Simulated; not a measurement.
**WSe2 (2×2) on hBN (√7×√7), twisted by 199.1° (WSe2 trigonal-prismatic (1H); layers strained to one cell)**

The numbers are results of PBE+D3(BJ) (plane waves to 420 eV, PAW), not measurements. Spin–orbit coupling is left out; with elements this heavy it can move edges by tenths of an eV. Its k-point mesh 6×6×1, Fermi–Dirac width 0.01 eV. A dipole correction is on.

```
Property                                                                                                           Value
---------------------------------------------------------------------------------------------------  -------------------
gap between facing atomic planes                                                                                  3.40 Å
step of the vacuum level across the stack (top less bottom)                                                     +0.18 eV
in-plane strain of WSe2 against the same sheet relaxed alone                                                      +1.0 %
interaction energy of the frozen layers                                                                     -20.0 meV/Å²
interaction energy without the D3 term at this geometry                                                      +4.2 meV/Å²
PBE gap over the mesh and listed points off it                                                                   1.54 eV
valence and conduction edges under the vacuum level of the lower face                                   4.92 and 3.38 eV
valence and conduction offsets, upper less lower, from the shift of the potential inside the sheets   +0.93 and -2.21 eV
pair of offsets from the separate layers' vacuum levels                                               +0.70 and -2.43 eV
alignment                                                                                            type I (straddling)
```

```yaml
crystal:
  lattice:
    - [6.63771, 0.00000, 0.00000]
    - [-3.31886, 5.74843, 0.00000]
    - [0.00000, 0.00000, 24.81000]
  atoms:
    - { symbol: B, position: [0.19050, 0.23803, 0.36331] }
    - { symbol: B, position: [0.33333, 0.66667, 0.36406] }
    - { symbol: B, position: [0.47613, 0.09521, 0.36374] }
    - { symbol: B, position: [0.61907, 0.52387, 0.36374] }
    - { symbol: B, position: [0.76197, 0.95247, 0.36331] }
    - { symbol: B, position: [0.90479, 0.38093, 0.36374] }
    - { symbol: B, position: [0.04753, 0.80950, 0.36331] }
    - { symbol: N, position: [0.23800, 0.04747, 0.36303] }
    - { symbol: N, position: [0.38096, 0.47613, 0.36386] }
    - { symbol: N, position: [0.52387, 0.90483, 0.36386] }
    - { symbol: N, position: [0.66667, 0.33333, 0.36396] }
    - { symbol: N, position: [0.80946, 0.76200, 0.36303] }
    - { symbol: N, position: [0.95253, 0.19054, 0.36303] }
    - { symbol: N, position: [0.09517, 0.61904, 0.36386] }
    - { symbol: Se, position: [0.83265, 0.16644, 0.50123] }
    - { symbol: Se, position: [0.83356, 0.66621, 0.50123] }
    - { symbol: Se, position: [0.33379, 0.16735, 0.50123] }
    - { symbol: Se, position: [0.33333, 0.66667, 0.50125] }
    - { symbol: W, position: [0.00000, 0.00000, 0.56848] }
    - { symbol: W, position: [0.00000, 0.49976, 0.56860] }
    - { symbol: W, position: [0.49976, 0.00000, 0.56860] }
    - { symbol: W, position: [0.50024, 0.50024, 0.56860] }
    - { symbol: Se, position: [0.83324, 0.16635, 0.63595] }
    - { symbol: Se, position: [0.83365, 0.66689, 0.63595] }
    - { symbol: Se, position: [0.33311, 0.16676, 0.63595] }
    - { symbol: Se, position: [0.33333, 0.66667, 0.63599] }
```
